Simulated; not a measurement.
Defect calculation: P on the Sr site + O vacancy (P_Sr+V_O) in rock-salt SrO

All values below come from PBE, PAW (plane waves to 420 eV). Cell: 64 sites, 2×2×2 repeats of a cell of 8 atoms; final energies on a 2×2×2 shifted mesh. Sites at the start: the Sr site; O 2.60 Å away. Finite-size correction: monopole term and site-potential alignment. Dielectric constants: PBE linear response of the host. Host gap at this level: 3.33 eV. A cell of this size leaves errors of a few tenths of an eV. Levels are measured in PBE's own, too narrow, gap. Spin–orbit coupling is left out. Each state is the lowest found from its start.

Formation energies E_f are given with the Fermi level at the valence-band maximum. Chemical conditions: O-rich (Δμ(O) = 0.00 eV, Δμ(Sr) = -5.44 eV, Δμ(P) = -6.72 eV, bounded by P2O5 (Pnma); only phases computed here count, gases as isolated molecules at 0 K). Reference phases: O: O2 molecule in a box, P: black phosphorus, Sr: fcc Sr.

The name describes the start; the neighbours show where the atoms ended.

Charges with a result: +2, +1, 0, −1. Others weren't obtained, and one of them could lie lower, also by skipping a charge.

| charge | moment (μB) | point group | largest move off a lattice site (Å) | neighbours of the last P atom of the defect at the end (Å) | image correction with alignment (eV) | E_f, O-rich (eV) |
|---|---|---|---|---|---|---|
| +2 | 1.0 | Cs | 0.68 | O 1.63, O 1.63 | 0.06 | 6.30 |
| +1 | not spin-polarised | near Cs | 0.70 | O 1.72, O 1.73 | -0.10 | 7.97 |
| 0 | 1.0 | Cs | 0.95 | O 1.75, O 3.00, O 3.00, Sr 3.04, Sr 3.17, Sr 3.17 | 0.00 | 10.71 |
| −1 | not spin-polarised | Cs | 1.12 | O 1.81, Sr 2.91, Sr 3.01, Sr 3.01, O 3.18, O 3.18, Sr 3.30 | 0.28 | 13.00 |

Point groups are those of the whole cell at tolerances of 0.03 and 0.1 Å ("near" where only the looser one holds); none is given for unsettled states.

Transition levels above the valence-band maximum: ε(+2/+1) = 1.66 eV; ε(+1/0) = 2.75 eV; ε(0/−1) = 2.29 eV. On the lower envelope of the bound states, inside the gap: (+2/+1) at 1.66 eV; (+1/−1) at 2.52 eV; the others aren't thermodynamic.

Flagged in the runs: a doubtful potential alignment, a strain field that reaches the edge of the cell.

All states together cost roughly 7 core-hours.
